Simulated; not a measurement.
# Defect calculation: Ta on the Si site in 6H silicon carbide

All values below come from PBE, PAW (plane waves to 420 eV). Cell: 144 sites, 3×2×1 repeats of a cell of 24 atoms; final energies on a 2×2×1 shifted mesh. Site at the start: the Si(k) site. Finite-size correction: monopole term and site-potential alignment. Dielectric constants: PBE linear response of the host. Host gap at this level: 2.01 eV. Finite-size and sampling errors can reach tenths of an eV here. Levels are measured in PBE's own, too narrow, gap. Spin–orbit coupling is left out, which matters for these heavy elements. Each state is the lowest found from its start.

Formation energies E_f are given with the Fermi level at the valence-band maximum. Chemical conditions: C-rich (Δμ(Si) = -0.41 eV, Δμ(Ta) = -1.19 eV, bounded by rock-salt TaC; only phases computed here count, gases as isolated molecules at 0 K); Si-rich (Δμ(Si) = 0.00 eV, Δμ(Ta) = -1.43 eV, bounded by TaSi2 (P6_422); only phases computed here count, gases as isolated molecules at 0 K). Reference phases: Si: silicon, Ta: bcc Ta.

Charges with a result: +1, 0, −1. Others weren't obtained, and one of them could lie lower, also by skipping a charge.

| charge | moment (μB) | largest move off a lattice site (Å) | image correction with alignment (eV) | E_f, C-rich (eV) | E_f, Si-rich (eV) |
|---|---|---|---|---|---|
| +1 | not spin-polarised | 0.16 | 0.29 | 2.14 | 2.79 |
| 0† | 1.0 | 0.21 | 0.00 | 4.07 | 4.72 |
| −1* | not spin-polarised | 0.23 | – | – | – |

* At this level the carrier isn't localised at the defect: at charge −1 electrons occupy the conduction band. Such a state is shallow or no state of the defect, and this cell gives it no level.

† Not settled in this cell, so no level is given: charge 0: level within 0.1 eV of a band edge or past it.

Flagged in the runs: a host whose relaxation on this sampling wasn't shown to rest.
